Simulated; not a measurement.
Cs2AgBiBr6: response to strain

The reference is Cs2AgBiBr6 (space group Fm-3m, No. 225).

```xyz
10
Lattice="0.0000 5.7396 5.7396 5.7396 0.0000 5.7396 5.7396 5.7396 0.0000" Properties=species:S:1:pos:R:3 pbc="T T T"
Bi     0.0000     0.0000     0.0000
Ag     5.7396     5.7396     5.7396
Cs     2.8698     2.8698     2.8698
Cs     8.6093     8.6093     8.6093
Br     5.7396     2.8852     5.7396
Br     8.5939     5.7396     5.7396
Br     5.7396     8.5939     5.7396
Br     2.8852     5.7396     5.7396
Br     5.7396     5.7396     2.8852
Br     5.7396     5.7396     8.5939
```

Cartesian axes are those of the cell as printed.

Strains are applied to the cell and any free atomic positions relax; under biaxial strain the out-of-plane vector relaxes too.

Computed with PBE (PAW; 420 eV plane waves; no spin-orbit coupling).

Notes on the quantities. pressure: mean of the normal stresses, compression positive.

```json
[
 {"change": "base", "shortest interatomic distance": "2.854 Å", "band gap": "1.33 eV", "pressure": "-0.01 GPa", "ratio −ε⊥/ε∥": "–"},
 {"change": "biaxial strain −2.50 %, plane normal [111], relaxed out of plane", "shortest interatomic distance": "2.828 Å", "band gap": "1.27 eV", "pressure": "0.50 GPa", "ratio −ε⊥/ε∥": "1.13"},
 {"change": "biaxial strain −1.88 %, plane normal [111], relaxed out of plane", "shortest interatomic distance": "2.833 Å", "band gap": "1.28 eV", "pressure": "0.36 GPa", "ratio −ε⊥/ε∥": "1.12"},
 {"change": "biaxial strain −1.25 %, plane normal [111], relaxed out of plane", "shortest interatomic distance": "2.840 Å", "band gap": "1.30 eV", "pressure": "0.23 GPa", "ratio −ε⊥/ε∥": "1.11"},
 {"change": "biaxial strain −0.63 %, plane normal [111], relaxed out of plane", "shortest interatomic distance": "2.847 Å", "band gap": "1.31 eV", "pressure": "0.11 GPa", "ratio −ε⊥/ε∥": "–"}
]
```

With Bi present, leaving out spin-orbit coupling can change the band edges. No phonon test of stability was made.
